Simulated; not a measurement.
## AgCl: energy against strain

AgCl (rock salt, Fm-3m, 22.087 Å³/atom at rest) under an equal strain ε in the (111) plane with the normal axis free, as in a coherent film. PBE in a plane-wave DFT program (PAW, default set), 420 eV, 10×10×10 Γ-centred mesh, Fermi-Dirac smearing 0.05 eV; ions are relaxed within the symmetry of each cell.

Here s stands for strain and y for E less E0.

| strain (%) | E less E0 (meV/atom) |
|---|---|
| -2.50 | ? |
| -1.25 | 0.68 |
| -0.83 | 0.30 |
| -0.42 | 0.08 |
| 0.00 | 0.00 |
| 0.42 | 0.08 |
| 0.83 | 0.30 |
| 1.25 | 0.67 |

Using a parabola, estimate the missing y at s = -2.50 from the other rows, showing the fit.

Least squares gives y = 0.003 - 0.0026·s + 0.4304·s². Residuals (row less fit): 0.001, -0.002, 0.000, -0.003, 0.002, 0.003, -0.002; standard error 0.003 (degrees of freedom: 4). Twice the quadratic coefficient over the volume, 2 × 0.4304 meV × 10⁴ × 0.1602 / 22.087 Å³, is twice the biaxial elastic modulus of this plane = 62 ± 0.3 GPa. At the withheld row, y = 0.003 - 0.0026 × (-2.50) + 0.4304 × (-2.50)² = 2.700 meV/atom. The calculation gives 2.75 meV/atom, 0.050 meV/atom above the prediction (1.8 % of the range of y in the table). The row lies outside the fitted rows, so this is an extrapolation. The fitted rows scatter only by rounding.

One order more, fitted to all 13 runs of the series, follows each within 0.01, so the miss is the next term of a smooth law. Rows are the converged runs of the series near zero and its far end; series whose fitted rows scatter by over a few per cent of the range, as at a crossing or softening among them, aren't shown in this form. Most that stay on the fit to the last digits aren't either.
